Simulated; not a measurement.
## Smallest direct gap on the k points sampled of cubic perovskite LaAlO3 (cubic high-temperature phase) at several levels of theory

No measured value is used here.

```json
[
 {"level (code)": "LDA+SOC", "value (eV)": "3.48"},
 {"level (code)": "BLYP", "value (eV)": "3.83"},
 {"level (code)": "PBE+SOC", "value (eV)": "(withheld)"},
 {"level (code)": "PBEsol+SOC", "value (eV)": "3.47"},
 {"level (code)": "RPBE", "value (eV)": "(withheld)"},
 {"level (code)": "r²SCAN+SOC", "value (eV)": "4.07"},
 {"level (code)": "B3LYP (VWN-RPA form)", "value (eV)": "5.51"},
 {"level (code)": "HSE06+SOC", "value (eV)": "(withheld)"},
 {"level (code)": "PBE0+SOC", "value (eV)": "5.69"},
 {"level (code)": "r²SCAN0", "value (eV)": "6.11"}
]
```

### Question
Fill in the missing entries.

### Answer

- PBE+SOC, value (eV): 3.58
- RPBE, value (eV): 3.69
- HSE06+SOC, value (eV): 4.94

At these levels the smallest gap is indirect and lower: LDA+SOC 3.40, BLYP 3.70, PBE+SOC 3.49, PBEsol+SOC 3.38, RPBE 3.56, r²SCAN+SOC 3.97, B3LYP (VWN-RPA form) 5.34, HSE06+SOC 4.81, PBE0+SOC 5.55, r²SCAN0 5.92 eV. Computed values are for a static lattice. Levels without +SOC have no spin–orbit coupling; where heavier elements are present it shifts gaps, mostly down, and can invert bands.  Values are at the measured cell. Cutoffs and k meshes differ between the levels. The program's density-functional and Hartree–Fock values are scalar-relativistic unless marked +SOC, with PAW data made under PBE.
